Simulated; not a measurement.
A run: AlN with a change (uniaxial strain ε_yy = −1.47 %); DFT with PBEsol, PAW potentials and a 420 eV plane-wave cutoff, without spin-orbit coupling.

Input:

Input:
```yaml
crystal:
  lattice:
    - [0, 2.1566750087, 2.1888511202]
    - [2.1888511202, 0, 2.1888511202]
    - [2.1888511202, 2.1566750087, 0]
  atoms:
    - { symbol: N, position: [0.75, 0.75, 0.75] }
    - { symbol: Al, position: [0, 0, 0] }
basis: { ecutwfc: 420, ecutrho_ratio: 4, xc_grid: 2, fft_grid_basis: typed }
kpoints: { mp_grid: { grid: [13, 13, 13] } }
hamiltonian:
  xc: pbesol
  dispersion: none
  pseudopotentials: { kind: paw }
scf: { occupations: { method: fermi_dirac, width: 0.05 }, convergence: { dr2_threshold: 0.0000000002 } }
relax: { f_tol: 0.005, max_steps: 50 }
output: { forces: true, stress: true }
checkpoint: { write: state.ck, write_every: 1000 }
```

Output (explanatory and most iteration lines left out):

```
Relaxation: its limit of steps is 50 (relax.max_steps)
Pseudopotential: N, paw, valence charge 5
Pseudopotential: Al, paw, valence charge 3
Crystal: 2 atoms, lattice volume = 20.666 Å³
Basis set: ecut = 420 eV, 411 PW (Γ), exchange–correlation on 48×48×48 points (8 copies of the dense FFT grid, shifted against one another)
Bands: 8, of which v1, the nominal top of the filled ones, is band 4 counted from 1 (3 counted from 0)
Symmetry: 8 space group operations
Space group: I-4m2 (ITA 119), of the structure as read, at distance tolerance 2.7e-5 Å
k-points: 196 of 2197 (time reversal used)
Functional: x = pbesol(κ = 0.804, μ = 0.12345679012345678), c = pbesol(β = 0.046)
SCF iter   1: F=—  HF=-905.916018 eV  |F-HF|=—  |Δ(HF+E_count)|=         —  Δρ=9.94e-3  dr2=2.18e-2  ethr=1.77e-3  ⟨swp⟩=4.6  Hψ=11446  notcnv=0
SCF iter   2: F=—  HF=-905.910524 eV  |F-HF|=—  |Δ(HF+E_count)|=   5.49e-3  Δρ=4.16e-3  dr2=2.74e-3  ethr=2.72e-4  ⟨swp⟩=2.7  Hψ=4286  notcnv=0
SCF 1 converged in 6 iterations: F = -905.909703 eV  dr2 = 2.60e-11
relax step   1: F+E_penalty+E_count = -905.90970283 eV  Δ(F+E_penalty+E_count) = +0.000e0 eV  max|allowed force component| = 1.596e-16 eV/Å  Δτ_max = 0.0000 Å  (6 SCF iters, accepted)
SCF converged after 6 iterations
Free energy (F): -905.909703 eV
Internal energy: -905.909703 eV  (E = F + TS)
E sigma→0 (E₀):  -905.909703 eV
Fermi energy:    8.647182 eV
--- Forces (eV/Å), atoms counted from 1 ---
  atom   1  N      0.00000000     0.00000000    -0.00000000
  atom   2  Al    -0.00000000     0.00000000    -0.00000000
--- Stress (GPa, compression-positive) ---
        2.434955       0.000000       0.000000
       -0.000000       4.222214       0.000000
        0.000000       0.000000       2.434955
  P = ⅓ Tr σ = 3.0307 GPa (30.307 kbar)
--- Relaxed structure (1 steps of the walk, 1 accepted, 0 SCFs on fresh bases) ---
  atoms:
    - { symbol: N, position: [0.75, 0.75, 0.75] }
    - { symbol: Al, position: [0.0, 0.0, 0.0] }
```

No phonon test of stability was made. The cell was made from AlN in the zinc blende structure (space group F-43m, No. 216) by this change: uniaxial strain ε_yy = −1.47 %. This is not the structure that AlN has at room temperature and ambient pressure.
